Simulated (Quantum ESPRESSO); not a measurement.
**A self-consistent single point of TlPdPb (Fmmm, 6 atoms in the cell) with Quantum ESPRESSO**

Method of the run: PBEsol, GBRV 1.5 ultrasoft (PBESOL) pseudopotentials (plane waves; Quantum ESPRESSO).

The input file:

```fortran
&CONTROL
    calculation = 'scf',
    prefix = 'tlpdpb',
    outdir = './out',
    pseudo_dir = './',
    tprnfor = .true.,
    tstress = .true.,
/
&SYSTEM
    ibrav = 0,
    nat = 6,
    ntyp = 3,
    ecutwfc = 40,
    ecutrho = 320,
    occupations = 'smearing',
    smearing = 'cold',
    degauss = 0.0073499,
/
&ELECTRONS
    conv_thr = 1.0e-11,
    mixing_beta = 0.7,
/
ATOMIC_SPECIES
Tl   204.3800  tl_pbesol_v1.2.uspp.F.UPF
Pd   106.4200  pd_pbesol_v1.4.uspp.F.UPF
Pb   207.2000  pb_pbesol_v1.uspp.F.UPF
CELL_PARAMETERS {angstrom}
   0.0000000000     4.7315700000     4.9391300000
   2.9771050000     0.0000000000     4.9391300000
   2.9771050000     4.7315700000     0.0000000000
ATOMIC_POSITIONS {bohr}
Tl    5.6259130943    5.9469061444    9.3336029939
Tl    5.6259130943   11.9358367346    9.3336029939
Pd    8.4388696414   13.4120571592   14.0004044909
Pd    2.8129565471    4.4706857197    4.6668014970
Pb    5.6259130943    8.9413714395    3.0360343819
Pb    5.6259130943    8.9413714395   15.6311716060
K_POINTS {automatic}
4 4 4  0 0 0
```

Output, abridged:

```
     Message from routine setup:
     using ibrav=0 with symmetry is DISCOURAGED, use correct ibrav instead
     G-vector sticks info
     --------------------
     sticks:   dense  smooth     PW     G-vecs:    dense   smooth      PW
     Sum        2811    1407    417                90659    32071    5227

     bravais-lattice index     =            0
     lattice parameter (alat)  =      12.9253  a.u.
     unit-cell volume          =     939.0235 (a.u.)^3
     number of atoms/cell      =            6
     number of atomic types    =            3
     number of electrons       =        86.00
     number of Kohn-Sham states=           52
     kinetic-energy cutoff     =      40.0000  Ry
     charge density cutoff     =     320.0000  Ry
     scf convergence threshold =      1.0E-11
     mixing beta               =       0.7000
     number of iterations used =            8  plain     mixing
     Exchange-correlation= SLA  PW   PSX  PSC
                           (   1   4  10   8   0   0   0)

     crystal axes: (cart. coord. in units of alat)
               a(1) = (   0.000000   0.691771   0.722117 )
               a(2) = (   0.435262   0.000000   0.722117 )
               a(3) = (   0.435262   0.691771   0.000000 )

     reciprocal axes: (cart. coord. in units 2 pi/alat)
               b(1) = ( -1.148732  0.722783  0.692409 )
               b(2) = (  1.148732 -0.722783  0.692409 )
               b(3) = (  1.148732  0.722783 -0.692409 )

     ./tl_pbesol_v1.2.uspp.F.UPF
     Pseudo is Ultrasoft + core correction, Zval = 13.0
     Using radial grid of  899 points,  6 beta functions with:
     Q(r) pseudized with  6 coefficients,  rinner =    1.100   1.100   1.100
                                                       1.100   1.100

     ./pd_pbesol_v1.4.uspp.F.UPF
     Pseudo is Ultrasoft + core correction, Zval = 16.0
     Using radial grid of  887 points,  6 beta functions with:
     Q(r) pseudized with  8 coefficients,  rinner =    1.130   1.130   1.130
                                                       1.130   1.130

     ./pb_pbesol_v1.uspp.F.UPF
     Pseudo is Ultrasoft + core correction, Zval = 14.0
     Using radial grid of  899 points,  6 beta functions with:
     Q(r) pseudized with  6 coefficients,  rinner =    1.000   1.000   1.000
                                                       1.000   1.000

     atomic species   valence    mass     pseudopotential
     Tl               13.00   204.38000     Tl( 1.00)
     Pd               16.00   106.42000     Pd( 1.00)
     Pb               14.00   207.20000     Pb( 1.00)

      8 Sym. Ops., with inversion, found

   Cartesian axes

     site n.     atom                  positions (alat units)
         1        Tl     tau(   1) = (   0.4352625   0.4600969   0.7221169  )
         2        Tl     tau(   2) = (   0.4352625   0.9234451   0.7221169  )
         3        Pd     tau(   3) = (   0.6528937   1.0376565   1.0831754  )
         4        Pd     tau(   4) = (   0.2176312   0.3458855   0.3610585  )
         5        Pb     tau(   5) = (   0.4352625   0.6917710   0.2348902  )
         6        Pb     tau(   6) = (   0.4352625   0.6917710   1.2093437  )

     number of k points=    18  Marzari-Vanderbilt smearing, width (Ry)=  0.0073
                       cart. coord. in units 2pi/alat
        k(    1) = (   0.0000000   0.0000000   0.0000000), wk =   0.0312500
        k(    2) = (   0.2871830   0.1806956  -0.1731022), wk =   0.2500000
        k(    3) = (  -0.5743661  -0.3613913   0.3462043), wk =   0.1250000
   [... 15 lines left out ...]

     Dense  grid:    90659 G-vectors     FFT dimensions: (  75,  64,  64)

     Smooth grid:    32071 G-vectors     FFT dimensions: (  54,  45,  45)

     Initial potential from superposition of free atoms

     starting charge      84.9870, renormalised to      86.0000

     negative rho (up, down):  2.800E-01 0.000E+00

     Self-consistent Calculation

     iteration #  1     ecut=    40.00 Ry     beta= 0.70
     Davidson diagonalization with overlap
     ethr =  1.00E-02,  avg # of iterations =  2.3

     negative rho (up, down):  2.812E-01 0.000E+00

     total energy              =   -1013.15026107 Ry
     estimated scf accuracy    <       2.21529971 Ry

     iteration #  2     ecut=    40.00 Ry     beta= 0.70
     Davidson diagonalization with overlap
     ethr =  2.58E-03,  avg # of iterations =  2.6

     negative rho (up, down):  2.847E-01 0.000E+00

     total energy              =   -1013.77121088 Ry
     estimated scf accuracy    <       6.99503896 Ry

     iteration #  3     ecut=    40.00 Ry     beta= 0.70
     Davidson diagonalization with overlap
     ethr =  2.58E-03,  avg # of iterations =  2.1

     negative rho (up, down):  2.870E-01 0.000E+00

     total energy              =   -1014.49638952 Ry
     estimated scf accuracy    <       0.24572733 Ry

   [... 9 blocks of this kind left out ...]

     iteration # 13     ecut=    40.00 Ry     beta= 0.70
     Davidson diagonalization with overlap
     ethr =  1.00E-13,  avg # of iterations =  7.9

     negative rho (up, down):  2.882E-01 0.000E+00

     total energy              =   -1014.55105367 Ry
     estimated scf accuracy    <          1.0E-11 Ry

     iteration # 14     ecut=    40.00 Ry     beta= 0.70
     Davidson diagonalization with overlap
     ethr =  1.00E-13,  avg # of iterations =  1.1

     negative rho (up, down):  2.882E-01 0.000E+00

     End of self-consistent calculation

          k = 0.0000 0.0000 0.0000 (  4007 PWs)   bands (ev):

   -36.7492 -36.7408 -36.6891 -36.6812 -36.6728 -36.5962  -3.5588  -3.4858
    -3.4832  -3.4772  -3.4735  -3.4249  -3.3993  -3.3718  -3.3560  -3.3367
     1.7054   1.8180   1.8345   1.8505   1.8994   1.9334   2.0418   2.0509
     2.0811   2.0939   2.3000   6.0843   6.6772   8.2059   9.6080  10.2076
    10.2851  10.3202  10.4305  10.8112  10.8628  11.3458  11.3465  11.5802
    11.9658  12.3318  12.6657  12.9038  13.2235  13.2516  13.6595  14.6946
    16.5946  18.8537  18.9899  19.2903

          k = 0.2872 0.1807-0.1731 (  4004 PWs)   bands (ev):

   -36.7480 -36.7420 -36.6800 -36.6756 -36.6740 -36.6099  -3.5776  -3.5277
    -3.4889  -3.4820  -3.4706  -3.4047  -3.3809  -3.3580  -3.3417  -3.3283
     1.6687   1.7486   1.8212   1.8400   1.8502   2.0228   2.0343   2.0845
     2.0936   2.1406   2.7794   5.6582   6.5394   7.7766   9.5888   9.7196
    10.0089  10.2246  10.4660  10.5184  10.6870  11.1286  11.1907  11.3904
    11.6926  11.7828  12.8015  13.2769  14.3521  14.7818  15.0543  16.4239
    16.8941  18.3201  18.5137  19.2257

   [... 16 blocks of this kind left out ...]

     the Fermi energy is    13.2503 ev

!    total energy              =   -1014.55105367 Ry
     estimated scf accuracy    <          4.7E-13 Ry
     smearing contrib. (-TS)   =      -0.00053103 Ry
     internal energy E=F+TS    =   -1014.55052263 Ry

     The total energy is F=E-TS. E is the sum of the following terms:
     one-electron contribution =    -248.06791934 Ry
     hartree contribution      =     193.87779072 Ry
     xc contribution           =    -312.17566723 Ry
     ewald contribution        =    -648.18472679 Ry

     convergence has been achieved in  14 iterations

     negative rho (up, down):  2.882E-01 0.000E+00

     Forces acting on atoms (cartesian axes, Ry/au):

     atom    1 type  1   force =    -0.00000000   -0.00100803    0.00000000
     atom    2 type  1   force =     0.00000000    0.00100803   -0.00000000
     atom    3 type  2   force =    -0.00000000    0.00000000    0.00000000
     atom    4 type  2   force =     0.00000000    0.00000000   -0.00000000
     atom    5 type  3   force =     0.00000000    0.00000000    0.00497327
     atom    6 type  3   force =     0.00000000    0.00000000   -0.00497327

     Total force =     0.007176     Total SCF correction =     0.000003

     negative rho (up, down):  2.882E-01 0.000E+00
          total   stress  (Ry/bohr**3)                   (kbar)     P=      -31.18
  -0.00019286   0.00000000  -0.00000000          -28.37        0.00       -0.00
   0.00000000  -0.00024579   0.00000000            0.00      -36.16        0.00
   0.00000000   0.00000000  -0.00019729            0.00        0.00      -29.02

   JOB DONE.
```

The run converged in 14 iterations.

The starting cell comes from a database of computed structures (which also holds hypothetical and non-ambient phases and stackings), without a prior relaxation at this level. Spin polarisation is off. With a pressure of about -3 GPa the cell is away from its equilibrium volume at this level.

Cost on one core of a shared machine: roughly 4 min.
